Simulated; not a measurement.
A stack in vacuum: Mg-slab (1×1) on GaN-ML (1×1), started at parallel, shifted by (1/3,2/3) (facing Mg atop N, held by symmetry; GaN-ML a predicted or substrate-bound sheet, here free; layers strained to one cell); the local minimum reached from a spacing of 3.1 Å, and another start can end elsewhere.

All values below come from PBE+D3(BJ) (plane waves to 420 eV, PAW). Scalar-relativistic, without spin–orbit coupling. Its k-point mesh 15×15×1, Fermi–Dirac width 0.05 eV. A dipole correction is on.

### Question
Predict its spacing, binding and band alignment.

### Answer
The gap between facing atomic planes comes out as 2.44 Å and the step of the vacuum level across the stack (top less bottom) is +0.46 eV. The in-plane strain of Mg-slab against the same thin slab relaxed alone comes out as +3.8 % and the interaction energy of the frozen layers is -50.3 meV/Å². The interaction energy without the D3 term at this geometry is -21.7 meV/Å², the work functions of the lower and upper faces is 3.28 and 3.74 eV and the estimate of the barrier from a rigid shift of the sheet's edges is withheld, since binding this strong or this close can mix the sheet's bands with the metal's. The work function of the free Mg-slab face comes out as 3.77 eV and the electron barrier by the Schottky–Mott rule, from the layers frozen as in the stack is 0.87 eV.
